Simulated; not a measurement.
Consider the formation energy of MgTe (zinc blende, F-43m) from the elements. Reaction: Te (P3₁21) + Mg (hcp) → MgTe (zinc blende). Negative: the products are lower in energy. The value is per atom of the solid.

MgTe (zinc blende, F-43m), 2 atoms in the cell, k-point mesh 10×10×10 on the run's own vectors.
```
MgTe
1.0
    0.00000     3.20583     3.20583
    3.20583     0.00000     3.20583
    3.20583     3.20583     0.00000
Mg Te
1 1
Direct
  0.00000   0.00000   0.00000
  0.75000   0.75000   0.75000
```

Te (P3₁21), 3 atoms in the cell, k-point mesh 12×12×6 on the run's own vectors. Conventional cell: a = b = 4.316 Å, c = 5.967 Å, α = β = 90.00°, γ = 120.00°.

Mg (hcp, P6₃/mmc), 2 atoms in the cell, k-point mesh 24×24×12 on the run's own vectors. Conventional cell: a = b = 3.137 Å, c = 5.101 Å, α = β = 90.00°, γ = 120.00°.

Plane-wave PAW calculations with the program, its default PAW set, cutoff 420 eV. The structures are at rest with PBE+D3(BJ); other levels are single points on them. HSE06 runs on coarser k-point meshes, mended by the PBE difference between the two meshes. Some cells are metallic or hold partly filled levels, where a hybrid on a coarse mesh is less sure. Neutral cells; Fermi-Dirac smearing of at most 0.10 eV in the solids, energies taken to zero width. The lattices are those relaxed with PBE+D3(BJ), so at other levels the solids can be strained, which adds to the spread. A dispersion term (D3(BJ), or D4 for r2SCAN) was computed beside these levels and is taken off wherever the name lacks it. No zero-point or thermal terms. The runs are scalar-relativistic, without spin-orbit coupling.

Question: Predict the value from PBE.

Answer: -0.89 eV/atom, for Te (P3₁21) + Mg (hcp) → MgTe (zinc blende).

Question: What do the other levels give, and how wide is the spread?

Answer: 
```
Method  value (eV/atom)  less PBE
------  ---------------  --------
HSE06             -1.07     -0.18
```

The levels shown span 0.18 eV/atom, from HSE06 (-1.07) to PBE (-0.89).
